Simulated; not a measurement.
Point defect Sn_Ga+V_N in wurtzite GaN

The numbers are results of PBE, PAW (plane waves to 420 eV), not measurements. Cell: 96 sites, 3×2×2 repeats of a cell of 8 atoms; final energies on a 2×2×2 shifted mesh. Sites at the start: the Ga site; N 1.97 Å away. Energies of charged states are corrected for periodic images (point charge plus alignment at distant sites). Dielectric constants: PBE linear response of the host. Host gap at this level: 1.71 eV. A cell of this size leaves errors of a few tenths of an eV. The semilocal functional narrows the gap, so deep levels can fall outside it. Spin–orbit coupling is left out. Each state is the lowest found from its start.

The name describes the start; the neighbours show where the atoms ended.

Charges with a result: +2, +1, 0, −1. Others weren't obtained, and one of them could lie lower, also by skipping a charge.

| charge | moment (μB) | largest move off a lattice site (Å) | neighbours of the last Sn atom of the defect at the end (Å) | image correction with alignment (eV) |
|---|---|---|---|---|
| +2 | not spin-polarised | 0.30 | N 2.12, N 2.12, N 2.13 | 0.73 |
| +1* | 1.0 | 0.29 | N 2.13, N 2.14, N 2.15, Ga 2.97 | – |
| 0* | not spin-polarised | 0.34 | N 2.13, N 2.14, N 2.19, Ga 2.83 | – |
| −1* | quenched | 0.28 | N 2.16, N 2.17, N 2.22, Ga 2.85 | – |

* At charges +1, 0 and −1 electrons are counted above the host's conduction-band edge, so this cell gives these states no level. That doesn't make them free carriers: the metal atoms around the vacancy lie closer together than at +2, a sign that at least part of the added charge sits in the vacancy. The shifted mesh leaves out Γ, where the host's conduction-band edge lies, so it can keep electrons in a defect level above that edge.

Starting moments that weren't kept: charge −1 began with 1 μB and ended with 0.0. It has an odd number of electrons, so this is no closed shell: partly filled levels are shared equally by both spins, and a localised state would keep an unpaired electron.

Flagged in the runs: a host whose relaxation on this sampling wasn't shown to rest.

All states together cost very roughly 5 core-hours.
